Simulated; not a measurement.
Base system: AlP in the zinc blende structure (space group F-43m, No. 216; a = 5.4703 Å). Axes: x, y, z lie along the cube axes.

One thing is altered: biaxial strain +4.47 %, plane normal [110], relaxed out of plane (Cartesian); in-plane vectors clamped, the third vector and the atoms free.

Levels (PAW, earlier PAW set): PBEsol (420 eV, spin-orbit coupling left out); r2SCAN (500 eV, no SOC); HSE06 (420 eV, no SOC); PBEsol+SOC (420 eV, with spin-orbit coupling); HSE06+SOC (420 eV, spin-orbit coupling included).

One geometry, relaxed with PBEsol, under each level:

The valence-band top lists the three highest levels at Γ (Kramers pairs under SOC), from the VBM.

```json
[
 {"level": "PBEsol", "band gap": "1.15 eV", "lowest conduction level above the VBM at special points": "X 1.15 eV; T 1.17 eV; R 1.87 eV; Σ₀ 1.94 eV", "valence-band top at Γ": "0.00, -0.47, -0.52 eV", "pressure": "-4.82 GPa"},
 {"level": "r2SCAN", "band gap": "1.58 eV", "lowest conduction level above the VBM at special points": "X 1.58 eV; T 1.61 eV; R 2.40 eV; Σ₀ 2.38 eV", "valence-band top at Γ": "–", "pressure": "-4.71 GPa"},
 {"level": "HSE06", "band gap": "1.95 eV", "lowest conduction level above the VBM at special points": "X 1.95 eV; T 1.98 eV; R 2.75 eV; Γ 3.06 eV", "valence-band top at Γ": "–", "pressure": "–"},
 {"level": "PBEsol+SOC", "band gap": "1.15 eV", "lowest conduction level above the VBM at special points": "X 1.15 eV; T 1.17 eV; R 1.87 eV; Σ₀ 1.94 eV", "valence-band top at Γ": "0.00, -0.47, -0.53 eV", "pressure": "-4.82 GPa"},
 {"level": "HSE06+SOC", "band gap": "1.95 eV", "lowest conduction level above the VBM at special points": "X 1.95 eV; T 1.97 eV; R 2.74 eV; Γ 3.06 eV", "valence-band top at Γ": "0.00, -0.48, -0.54 eV", "pressure": "–"}
]
```

A biaxial case was relaxed in a doubled cell and then solved in the primitive one. Single points use the geometry relaxed with PBEsol. Their cutoffs differ, which shifts pressures a little. HSE06 gaps are upper bounds (no full band path). The spin-orbit shifts are approximate. No phonon test of stability was made. Labels are those of the standard path for the cell's own space group.
